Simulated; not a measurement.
**CaBi2 under a change: Bi → Ir**

Take CaBi2 (space group Cmcm, No. 63; a = 4.736 Å, b = 17.155 Å, c = 4.513 Å; a cell from a computed database, its experimental status unchecked) as the base.

One thing is altered: every Bi is replaced by Ir; the structure is relaxed again.

The values are results of r2SCAN+rVV10, without spin-orbit coupling, not measurements. k-mesh 12×12×12 (Γ-centred); smearing 0.05 eV (Fermi–Dirac), for the changed cell.

The volume per atom shrinks by 13.69 Å³ (30.56 Å³ → 16.87 Å³) and the density grows by 5.63 g/cm³ (8.30 g/cm³ → 13.93 g/cm³). The shortest interatomic distance shrinks by 0.4245 Å, from 3.151 Å to 2.726 Å and the band gap remains zero.

Final structure:

```yaml
crystal:
  lattice:
    - [2.03879, -6.21701, 0.00000]
    - [2.03879, 6.21701, 0.00000]
    - [0.00000, 0.00000, 3.99348]
  atoms:
    - { symbol: Ca, position: [0.91497, 0.08503, 0.25000] }
    - { symbol: Ca, position: [0.08503, 0.91497, 0.75000] }
    - { symbol: Ir, position: [0.59831, 0.40169, 0.25000] }
    - { symbol: Ir, position: [0.40169, 0.59831, 0.75000] }
    - { symbol: Ir, position: [0.25242, 0.74758, 0.25000] }
    - { symbol: Ir, position: [0.74758, 0.25242, 0.75000] }
```

No phonon test of stability was made. As relaxed here, CaIr2 is a hypothetical phase, not in the database extracts checked. All final runs are without spin polarisation. CaIr2 changed shape or symmetry markedly on relaxing and may have left the parent's structure type. CaIr2 has a high density of states at the Fermi level and may be magnetic at this level.
